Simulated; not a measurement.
Consider the energy of cell A over Co (hcp) and Si (diamond). Reaction: Co (hcp) + 18 Si (diamond) → cell A. Negative: the products are lower in energy. The value is per atom of the right-hand side.

Cell A: a periodic stack of composition CoSi18, 2.51 g/cm³, strained in plane, with a, b and their angle held at those of Si (diamond, Fd-3m); spin state with PBE: no moments, k-point mesh 9×9×1.
```
CELL_PARAMETERS angstrom
      3.86767     0.00000     0.00000
     -1.93383     3.34950    -0.00012
      0.00000     2.23196    28.77203
ATOMIC_POSITIONS crystal
  Si 0.00163 0.00326 0.99495
  Si 0.32595 0.65189 0.02202
  Si 0.29851 0.59703 0.10434
  Si 0.62272 0.24545 0.13172
  Si 0.59529 0.19058 0.21404
  Si 0.91950 0.83900 0.24145
  Si 0.89207 0.78415 0.32377
  Si 0.21627 0.43254 0.35120
  Si 0.18883 0.37765 0.43351
  Si 0.51302 0.02605 0.46094
  Si 0.48559 0.97119 0.54326
  Si 0.80981 0.61962 0.57067
  Si 0.78237 0.56475 0.65299
  Si 0.10658 0.21316 0.68037
  Si 0.07915 0.15830 0.76269
  Si 0.40346 0.80693 0.78976
  Si 0.37581 0.75161 0.87259
  Co 0.70255 0.40510 0.89236
  Si 0.02929 0.05858 0.91213
```

Reference: Co (hcp, P6₃/mmc), 2 atoms in the cell; spin state with PBE: parallel moments, net moment 3.2 μB a cell, k-point mesh 30×30×16 on the run's own vectors. Conventional cell: a = b = 2.4934 Å, c = 4.0370 Å, α = β = 90.00°, γ = 120.00°.

Reference: Si (diamond, Fd-3m), 2 atoms in the cell, the relaxed perfect crystal repeated, atoms not moved again, k-point mesh 9×9×9 on the run's own vectors.

Plane-wave PAW calculations with the program, its PAW set soft_1, cutoff 420 eV. The structures are at rest with PBE, within the held lattices; other levels are single points on them. Neutral cells; Fermi-Dirac smearing of at most 0.10 eV in the solids, energies taken to zero width. The lattices are those relaxed with PBE or held as stated, so at other levels the solids can be strained, which adds to the spread. A dispersion term (D3(BJ), or D4 for r2SCAN) was computed beside these levels and is taken off wherever the name lacks it. Space groups of crystals are read within 0.01 Å. Static lattices, no vibrational contributions. No structure search was made; lower ones may exist. No search over spin orders was made beyond those shown. No correction for cell size.

Levels: PBE, PBE+D3(BJ), LDA, PBEsol, RPBE.

Question: Do the levels agree on the sign?

Answer: too close to call: PBE (3), PBE+D3(BJ) (0), PBEsol (-6); downhill: LDA (-12); uphill: RPBE (8) (values in meV/atom; within 6 meV/atom of zero counts as too close to call). The levels shown span 20 meV/atom, from LDA (-12) to RPBE (8). They disagree on the sign.
